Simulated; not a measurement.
SiC (Imm2), PBE with spin-orbit coupling, rigid bands: Condition of this run: biaxial stress in (110) of 10 GPa (compression positive) (the target of the relaxation). band gap 1.09 eV, N_c = 4.91e18 cm⁻³ and N_v = 3.69e19 cm⁻³ at 300 K, conductivity masses along z (a = (0.02, 2.17, 2.13) Å; b = (2.17, 0.02, 2.13) Å; c = (2.20, 2.20, 0.00) Å) of 0.645 mₑ (electrons) and 0.745 mₑ (holes). Take k_BT = 0.02585 eV.

Task: A film of it is 5 nm thick, with its normal along the direction named. Estimate the confinement energies in an infinite well.

Result: ħ²π²/(2m t²) = 0.376 eV·nm²/(m/mₑ × t²) gives 23.3 meV for electrons and 20.2 meV for holes, so the gap would widen to about 1.13 eV. Finite barriers and nonparabolic bands lower this, and with several valleys or bands the heaviest mass along the normal sets the lowest level, not this average.

Task: Find the intrinsic carrier density and the intrinsic Fermi level.

Result: n_i = √(N_c N_v) exp(−E_g/2k_BT) = 1.35e19 × exp(−21.08) = 9.4e9 cm⁻³. The level lies (k_BT/2) ln(N_v/N_c) = 26 meV from mid-gap (positive towards the conduction band). Each 0.1 eV added to the gap lowers n_i by a factor of 6.9.

Task: What thermal injection velocity √(2k_BT/πm) limits a ballistic channel along the direction named?

Result: 6.70e6 cm/s for electrons and 6.23e6 cm/s for holes, a ratio of √(m_h/m_e) = 1.07, for dilute carriers.

Rigid, parabolic bands with the computed gap; masses take one relaxation time for all states. Geometry: cell and atoms relaxed with PBEsol.
